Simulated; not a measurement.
We consider NbAgN2 (model structure, from the TaCuN2 type, R-3m, No. 166), described by PBE0 form with 10 % exact exchange (plane waves, PAW).

Run with plane-wave cutoff 460 eV, 10×10×10 k mesh, Fermi–Dirac smearing 0.01 eV, no spin polarisation, scalar-relativistic PAW data made under PBE.

Cell (relaxed with PBEsol):

```cif
data_AgN2Nb
_chemical_formula_sum 'Nb1 Ag1 N2'
_space_group_name_H-M_alt 'P 1'
_space_group_IT_number 1
_cell_length_a 6.48478
_cell_length_b 6.48478
_cell_length_c 6.48478
_cell_angle_alpha 27.848
_cell_angle_beta 27.848
_cell_angle_gamma 27.848
loop_
_space_group_symop_operation_xyz
  'x, y, z'
loop_
_atom_site_label
_atom_site_type_symbol
_atom_site_fract_x
_atom_site_fract_y
_atom_site_fract_z
_atom_site_occupancy
Nb1 Nb 0.50000 0.50000 0.50000 1
Ag1 Ag 0.00000 0.00000 0.00000 1
N1 N 0.11012 0.11012 0.11012 1
N2 N 0.88988 0.88988 0.88988 1
```

Question: Predict the band gap, smallest direct gap on the k points sampled and Γ–Γ gap.

Answer: 
- band gap = 1.26 eV
- smallest direct gap on the k points sampled = 1.37 eV
- Γ–Γ gap = 2.24 eV

Note: the cell keeps the symmetry of its start, so it can be a saddle point; cell and atoms aren't relaxed at this level (largest force 0.24 eV/Å, pressure 4.8 GPa).

Spin–orbit coupling is not included.

It cost roughly 20 core-minutes of CPU time.

A model structure was made by putting elements into a prototype or built by hand; it is no filed structure, need not be a known phase, and can be a saddle point held by its symmetry.
